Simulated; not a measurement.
**Band gap of CaScHO2 (model structure, started from the SrVO2H type, P4/mmm, No. 123, 5 atoms in the cell) at several levels of theory**

No measured value is used here.

```tsv
level (code)	value (eV)
LDA	1.91 (indirect)
PBE	2.19 (indirect)
PBEsol	2.03 (indirect)
r²SCAN	[?]
dielectric-dependent PBEsol hybrid	3.74 (indirect)
```

What belongs in the gaps?


- r²SCAN, value (eV): 2.70 (indirect)

Computed values are for a static lattice.  The dielectric-dependent PBEsol hybrid took an exact-exchange fraction of 0.205 (1/ε∞ as computed). Values are at the PBEsol cell. Cutoffs and k meshes differ between the levels. The program's density-functional and Hartree–Fock values are scalar-relativistic unless marked +SOC, with PAW data made under PBE.

A model structure was made by putting elements into a prototype or built by hand; it is no filed structure, need not be a known phase, and can be a saddle point held by its symmetry.
